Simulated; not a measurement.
Starting geometry of a relaxation of a model of amorphous IGZO (In9Ga9Zn9O35), as a machine-learned potential (CHGNet) left it. It is a model cell: composition and starting density were chosen by hand, and all elements were melted together. Formal charges leave 2 electrons over.

```
Ga9In9Zn9O35
1.0
    9.21267     0.00000     0.00000
    0.00000     9.21267     0.00000
    0.00000     0.00000     9.21267
In Ga Zn O
9 9 9 35
Direct
  0.80078   0.81755   0.09616
  0.79961   0.13319   0.69806
  0.51103   0.81075   0.39599
  0.37363   0.14565   0.26847
  0.34016   0.08508   0.92032
  0.71021   0.49595   0.53655
  0.46768   0.19777   0.59958
  0.89154   0.84313   0.44693
  0.91201   0.47649   0.21495
  0.28272   0.80728   0.70721
  0.06615   0.62883   0.92622
  0.44852   0.75771   0.01485
  0.06998   0.32245   0.78989
  0.69855   0.17749   0.04894
  0.64639   0.79037   0.74256
  0.37240   0.46808   0.42407
  0.03438   0.06371   0.22661
  0.37354   0.48278   0.81103
  0.18805   0.74145   0.25486
  0.07465   0.28674   0.44638
  0.20828   0.38141   0.10507
  0.02292   0.98858   0.92549
  0.75337   0.47931   0.89644
  0.72340   0.13923   0.36096
  0.57008   0.47828   0.16959
  0.14699   0.02788   0.55612
  0.07830   0.59804   0.56166
  0.69458   0.26595   0.54557
  0.30465   0.85215   0.90624
  0.72792   0.60628   0.72995
  0.47116   0.77864   0.62941
  0.32033   0.04438   0.69189
  0.20208   0.02426   0.34941
  0.70777   0.26445   0.86737
  0.95304   0.79093   0.91752
  0.29233   0.28221   0.47216
  0.55357   0.56657   0.38198
  0.61956   0.83908   0.93750
  0.72301   0.30637   0.20840
  0.96980   0.44542   0.91360
  0.50555   0.11161   0.07588
  0.47028   0.55890   0.96893
  0.85715   0.05298   0.07682
  0.11650   0.57938   0.11794
  0.39013   0.79287   0.20225
  0.21202   0.60843   0.77524
  0.15777   0.08976   0.05574
  0.00145   0.84790   0.23691
  0.38658   0.37773   0.22284
  0.02217   0.12549   0.75302
  0.75055   0.58312   0.09354
  0.76371   0.91707   0.63568
  0.01479   0.39754   0.61253
  0.52489   0.06019   0.41816
  0.89071   0.59866   0.42096
  0.46515   0.43452   0.63991
  0.25826   0.32336   0.88353
  0.23817   0.61295   0.42384
  0.92731   0.08836   0.42186
  0.71092   0.86152   0.30500
  0.05083   0.29469   0.23679
  0.10075   0.82259   0.60698
```

All values below come from PBE, scalar-relativistic without spin-orbit coupling (plane waves to 420 eV, PAW). Sampling: the zone centre alone; Fermi-Dirac width 0.02 eV; no spin polarisation. The cell is held.

Bonds are counted up to In-In 3.12 Å, In-Ga 2.90 Å, In-Zn 2.90 Å, In-O 2.62 Å, Ga-Ga 2.68 Å, Ga-Zn 2.68 Å, Ga-O 2.26 Å, Zn-Zn 2.68 Å, Zn-O 2.48 Å, O-O 1.58 Å. Two cations that share two anions don't count as bonded, nor two that share one unless they lie closer than In-In 3.04 Å, In-Ga 2.82 Å, In-Zn 2.82 Å, Ga-Ga 2.61 Å, Ga-Zn 2.61 Å, Zn-Zn 2.61 Å.

Task: What does the relaxation do?

Result: The energy falls by 7 meV/atom in 14 steps, and the largest force component goes from 0.32 to 0.015 eV/Å. The calculation finished and met its thresholds. Stress components of up to 2.7 GPa stay. Mean coordination at one set of cut-offs (metal atoms count anions alone where O, N, F or Cl are present): In 5.11 to 5.33, Ga 4.44 to 4.22, Zn 4.33 to 4.22, O 3.57 to 3.54.

Task: How do the atoms move (Å, apart from the cell's own change and a common shift)?

Result: 
| atom | dx | dy | dz |
|---|---|---|---|
| O56 | 0.50 | -0.18 | 0.65 |
| O36 | 0.05 | 0.56 | 0.46 |
| O33 | -0.16 | 0.54 | 0.28 |
| In4 | -0.06 | -0.37 | -0.28 |
| In2 | 0.23 | 0.09 | -0.35 |
| O45 | -0.11 | 0.41 | 0.03 |
| O42 | -0.24 | 0.10 | 0.29 |
| Ga16 | -0.12 | 0.08 | -0.33 |
| O34 | 0.28 | -0.14 | -0.16 |
| Zn20 | 0.30 | -0.04 | -0.02 |
| O32 | 0.25 | 0.09 | -0.07 |
| O59 | -0.26 | -0.07 | 0.03 |
| O47 | 0.16 | -0.03 | 0.20 |
| O41 | 0.01 | 0.03 | -0.25 |
| O30 | 0.23 | 0.11 | 0.00 |
| Zn26 | 0.09 | -0.02 | 0.23 |
| O49 | -0.10 | -0.23 | -0.01 |
| Ga10 | 0.02 | -0.21 | -0.03 |
| O28 | -0.03 | 0.08 | -0.20 |
| Zn24 | -0.15 | 0.05 | -0.14 |
| In7 | 0.05 | 0.16 | -0.10 |
| O39 | -0.10 | -0.06 | -0.16 |
| Ga14 | 0.04 | -0.07 | -0.17 |
| Zn23 | 0.04 | -0.11 | -0.15 |
| Ga18 | 0.04 | -0.03 | 0.18 |
| Ga17 | -0.12 | 0.07 | 0.12 |
| In6 | -0.15 | 0.06 | 0.08 |
| O53 | -0.06 | -0.16 | -0.06 |
| O58 | 0.00 | 0.17 | -0.05 |
| O50 | 0.15 | -0.06 | 0.05 |
| Ga12 | -0.08 | 0.13 | 0.05 |
| Zn27 | -0.04 | -0.12 | -0.09 |
| In5 | -0.04 | 0.03 | -0.15 |
| O48 | 0.04 | 0.09 | 0.12 |
| Zn25 | -0.05 | -0.11 | -0.10 |
| O60 | -0.04 | -0.14 | -0.01 |
| Zn21 | -0.11 | -0.09 | -0.01 |
| O31 | 0.05 | -0.14 | 0.01 |
| O54 | -0.10 | 0.00 | -0.10 |
| O51 | -0.01 | -0.07 | -0.11 |
| O61 | -0.12 | 0.02 | 0.05 |
| In9 | -0.12 | -0.02 | 0.03 |
| O46 | 0.01 | -0.12 | -0.01 |
| O37 | -0.08 | -0.03 | -0.08 |
| Zn19 | -0.06 | 0.01 | -0.09 |
| O29 | -0.07 | 0.01 | -0.08 |
| Zn22 | 0.04 | 0.01 | 0.09 |
| O35 | 0.05 | 0.01 | 0.08 |
| In8 | -0.06 | -0.03 | 0.06 |
| O52 | -0.06 | 0.06 | 0.02 |
| O55 | -0.05 | -0.04 | 0.05 |
| Ga15 | 0.06 | 0.02 | 0.06 |
| O43 | 0.03 | -0.07 | 0.03 |
| In1 | 0.00 | -0.07 | 0.02 |
| O57 | -0.01 | -0.04 | 0.06 |
| Ga13 | 0.05 | 0.00 | -0.03 |
| In3 | -0.03 | 0.01 | 0.05 |
| O38 | -0.02 | 0.01 | 0.05 |
| O62 | 0.05 | -0.02 | -0.01 |
| O40 | 0.04 | -0.02 | -0.03 |
| O44 | -0.03 | -0.03 | 0.03 |
| Ga11 | 0.01 | -0.03 | 0.01 |
